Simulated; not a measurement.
**Response to strain in Pd**

Take Pd in the fcc (Cu type) structure (space group Fm-3m, No. 225; a = 3.841 Å; relaxed with 0.1 eV smearing) as the base.

Strains are applied to the cell and any free atomic positions relax.

The values are results of LDA (PAW, scalar-relativistic without spin-orbit coupling), not measurements.

Candidates:
(a) isotropic strain −0.50 %
(b) isotropic strain +1.50 %
(c) isotropic strain +2.00 %
(d) isotropic strain +2.50 %
(e) isotropic strain −1.00 %

Notes on the quantities. energy relative to the base: free energy F.

Problem. Order them by energy relative to the base, lowest first.

Solution. (a) isotropic strain −0.50 % (+2.3 meV/atom), (e) isotropic strain −1.00 % (+9.4 meV/atom), (b) isotropic strain +1.50 % (+19 meV/atom), (c) isotropic strain +2.00 % (+33 meV/atom), (d) isotropic strain +2.50 % (+50 meV/atom)

Stability against distortions was not tested. The final runs are not spin-polarised. Pd lies near a magnetic instability that expansion can trigger; it was not tested.
